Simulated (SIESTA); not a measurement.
```xyz
5
Lattice="10.1969 -2.1236 0.0000 10.1969 2.1236 0.0000 9.7546 0.0000 3.6515" Properties=species:S:1:pos:R:3 pbc="T T T"
Sb    12.0788     0.0000     1.4630
Sb    18.1191     0.0000     2.1946
Te     0.0000     0.0000     0.0000
Te     6.4216     0.0000     0.7778
Te    23.7267     0.0000     2.8737
```

Computed with SIESTA with GGA PBE, numerical atomic orbitals TZP, PseudoDojo PBE standard norm-conserving potentials (rewritten from UPF to PSML).

The set-up and first iterations of a SIESTA log for Sb2Te3 (R3m, 5 atoms in the cell):

```
reinit: Reading from file input.fdf

reinit: System Name: Sb2Te3
reinit: System Label: sb2te3

coor:   Atomic-coordinates input format  =     Cartesian coordinates
coor:                                            (in Bohr units)

siesta: Atomic coordinates (Bohr) and species
siesta:     22.82561  -0.00000   2.76460  1        1
siesta:     34.24018   0.00000   4.14712  1        2
siesta:      0.00000   0.00000   0.00000  2        3
siesta:     12.13504   0.00000   1.46978  2        4
siesta:     44.83698  -0.00000   5.43059  2        5

siesta: System type = bulk

initatomlists: Number of atoms, orbitals, and projectors:      5   110   163

siesta: ******************** Simulation parameters ****************************
redata: Spin configuration                          = none
redata: Time-Reversal Symmetry                      = T
redata: Number of Atomic Species                    =        2
   [... lines left out ...]
diag: Use parallel 2D distribution                  =   F
diag: Parallel block-size                           = 64
diag: Parallel distribution                         =     1 x     1
diag: Used triangular part                          = Lower
diag: Absolute tolerance                            =  0.100E-15
diag: Orthogonalization factor                      =  0.100E-05
diag: Memory factor                                 =  1.0000

superc: Internal auxiliary supercell:     5 x     5 x     5  =     125
superc: Number of atoms, orbitals, and projectors:    625  13750  20375

                        Single-point calculation

superc: Internal auxiliary supercell:     5 x     5 x     5  =     125
superc: Number of atoms, orbitals, and projectors:    625  13750  20375

outcell: Unit cell vectors (Ang):
       10.196853   -2.123610    0.000000
       10.196853    2.123610    0.000000
        9.754587    0.000000    3.651515

outcell: Cell vector modules (Ang)   :   10.415639   10.415639   10.415639
outcell: Cell angles (23,13,12) (deg):     23.5287     23.5287     23.5287
outcell: Cell volume (Ang**3)        :    158.1408
new_DM -- step:     1
Initializing Density Matrix...

Attempting to read DM from file... Failed...
DM filled with atomic data:

InitMesh: MESH = 128 x 128 x 128 = 2097152
InitMesh: Mesh cutoff (required, used) =   400.000   441.890 Ry

stepf: Fermi-Dirac step function
        iscf     Eharris(eV)        E_KS(eV)     FreeEng(eV)     dDmax    Ef(eV) dHmax(eV)
   scf:    1   -13502.150740   -13497.634145   -13497.634561  0.963063 -2.640641  4.508631
   scf:    2   -13498.158974   -13497.919220   -13497.919741  0.017986 -2.707117  3.394406
   scf:    3   -13498.417125   -13498.195871   -13498.196441  0.041336 -2.828903  1.993453
   scf:    4   -13498.356303   -13498.301620   -13498.302237  0.047770 -2.972353  1.164798
   scf:    5   -13498.358312   -13498.335092   -13498.335780  0.024499 -3.037368  0.244481
```

The only convergence criterion switched on is that of the free energy, with a tolerance of 1.0E-12 eV. At most 150 iterations are allowed.

Question: How does the run end?

Answer: The run ended unconverged after 150 iterations. The energy had settled to every printed digit, but the tolerance of 1.0E-12 eV lies below the rounding noise of a total energy this large, so the criterion was not met and the code stopped with an error. The fault lies in the threshold, not in the mixing or the material. The log goes on:

```
   [... 141 lines left out ...]
   scf:  147   -13498.337089   -13498.337089   -13498.337736  0.000000 -3.046154  0.000000
   scf:  148   -13498.337089   -13498.337089   -13498.337736  0.000000 -3.046154  0.000000
   scf:  149   -13498.337089   -13498.337089   -13498.337736  0.000000 -3.046154  0.000000
   scf:  150   -13498.337089   -13498.337089   -13498.337736  0.000000 -3.046154  0.000000
SCF_NOT_CONV: SCF did not converge in maximum number of steps (required).
SCF_NOT_CONV: SCF did not converge in maximum number of steps (required).
Geom step, scf iteration, dDmax, dHmax:    0   150      0.000000     0.000000
Geom step, scf iteration, dDmax, dHmax:    0   150      0.000000     0.000000

ABNORMAL_TERMINATION
ABNORMAL_TERMINATION
Stopping Program from Node:    0
Stopping Program from Node:    0
```

The starting cell has typed, rounded lattice constants, without a prior relaxation at this level. Its lattice was rescaled by up to half a per cent. One atom was moved a little off its site on purpose. Values carry the incompleteness of an atom-centred basis.

The run was DFT, GGA PBE, numerical atomic orbitals TZP, PseudoDojo PBE standard norm-conserving potentials (rewritten from UPF to PSML). Main settings of its input:

XC.functional: GGA
XC.authors: PBE
potentials: PseudoDojo PBE standard
PAO.BasisSize: TZP
PAO.EnergyShift: 0.01 Ry
MeshCutoff: 400 Ry
kgrid.MonkhorstPack: 3 3 3
OccupationFunction: FD
ElectronicTemperature: 0.02 eV
MaxSCFIterations: 150
SCF.Mixer.Method: Broyden
SCF.Mixer.Weight: 0.1
SCF.DM.Converge: false
SCF.H.Converge: false
SCF.FreeE.Converge: true
SCF.FreeE.Tolerance: 1.0E-12 eV
